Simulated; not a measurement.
Wall time of one geometry of octane (C₈H₁₈) on 94 threads on AMD EPYC 9R45. Gaussian bases, the program's default integral fits (for RI-MP2 def2-universal-jkfit and cc-pVTZ-RIFIT instead), an otherwise idle machine; small jobs can leave threads idle. Runs that failed, didn't converge or took under half a second are not listed.

| level/basis | basis functions | asked for | time |
|---|---|---|---|
| RI-MP2/cc-pVTZ | 492 | energy | 0.80 s |
| PBE/def2-TZVPD | 458 | energy and forces | 0.93 s |
| r2SCAN/def2-TZVPD | 458 | energy and forces | 1.1 s |
| RPA@PBE/cc-pVTZ | 492 | energy | 1.7 s |
| PBE0/def2-TZVPD | 458 | energy and forces | 1.8 s |
| wB97M-V/def2-TZVPD | 458 | energy and forces | 2.8 s |
| CCSD(T)/cc-pVDZ | 202 | energy | 2.9 s |
| CCSD(T)/cc-pVTZ | 492 | energy | 22 s |
